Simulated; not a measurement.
Consider ZrN in the rock salt structure (space group Fm-3m, No. 225; a = 4.586 Å).

It is then changed as follows: full substitution Zr → Y, then cell and atoms are relaxed.

Levels (PAW, earlier PAW set): r2SCAN (500 eV, no SOC); HSE06 (420 eV, no SOC).

The geometry is relaxed with r2SCAN.

| Property | Value |
|---|---|
| r2SCAN lowest conduction level above the VBM at special points | X 0.58 eV; K 2.86 eV; U 2.86 eV; Γ 3.55 eV |

Task: What does HSE06 give at this geometry for the lowest conduction level above the VBM at special points?

Result: The lowest conduction level above the VBM at special points changes from X 0.58 eV; K 2.86 eV; U 2.86 eV; Γ 3.55 eV to X 1.09 eV; K 3.50 eV; U 3.50 eV; Γ 4.31 eV.

Single points use the geometry relaxed with r2SCAN. HSE06 was sampled on its mesh, a few special points and the semilocal edge points, so its gap is an upper bound. The levels and masses belong to the bands next to the band gap. No phonon test of stability was made. All final runs are without spin polarisation. An odd electron count without spin: ZrN.
